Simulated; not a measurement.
The reference is KMgF₃ in the cubic perovskite structure (space group Pm-3m, No. 221; a = 4.0543 Å).

(Cell as relaxed with PBE.)

Levels (PAW): PBE (420 eV, no SOC); PBEsol (420 eV, without spin-orbit coupling).

Each level relaxes its own structure.

```tsv
base	PBE	PBEsol
volume per atom	13.33 Å³	12.72 Å³
lattice parameter a	4.054 Å	3.991 Å
band gap	6.96 eV	7.12 eV
```

Modification: a hydrostatic pressure of 7.5 GPa.

| quantity | PBE | PBEsol |
|---|---|---|
| shift of the gap caused by the change | +0.69 eV | ? |
| smallest direct gap | 7.97 eV | ? |
| gap character | indirect, R → Γ | ? |
| shortest interatomic distance | 1.966 Å | ? |

**Question.** What does PBEsol give?

**Answer.** 
- shift of the gap caused by the change, PBEsol: +0.66 eV
- smallest direct gap, PBEsol: 8.09 eV
- gap character, PBEsol: indirect, R → Γ
- shortest interatomic distance, PBEsol: 1.940 Å

PBE's shift of the gap caused by the change lies 0.036 eV above PBEsol's; PBE's smallest direct gap lies 0.12 eV below PBEsol's; PBE's shortest interatomic distance lies 0.026 Å above PBEsol's (1.3 %); the two agree on the gap character. Neither level is exact; PBEsol is the comparison here, not a measurement.

Load acts through the strain it causes; cell and atoms are relaxed under it. Whether these cells are dynamically stable was not tested. No other phases were tried under pressure.
